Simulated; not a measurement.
Consider BaS in the rock salt structure (space group Fm-3m, No. 225; a = 6.331 Å). Axes: x, y, z lie along the cube axes.

Method: PBEsol, no spin-orbit coupling.

One thing is altered: every lattice vector is stretched by 2.50 %; the atoms relax in the strained cell.

Task: Predict the stress tensor and what it implies for the stiffness.

Result: Stress of the strained cell less that of the base (GPa, compression positive):
```
  -2.92    0.00    0.00
   0.00   -2.92    0.00
   0.00    0.00   -2.92
```

Then B = −ΔP/(ΔV/V₀) with ΔV/V₀ = 0.0769 gives secant stiffness values (nonlinear terms included at this strain): B ≈ 38 GPa.

As a check, the harmonic strain energy −½ V₀ Δσ:ε is 22 meV/atom; the computed energy rise is 24 meV/atom.

No phonon test of stability was made.
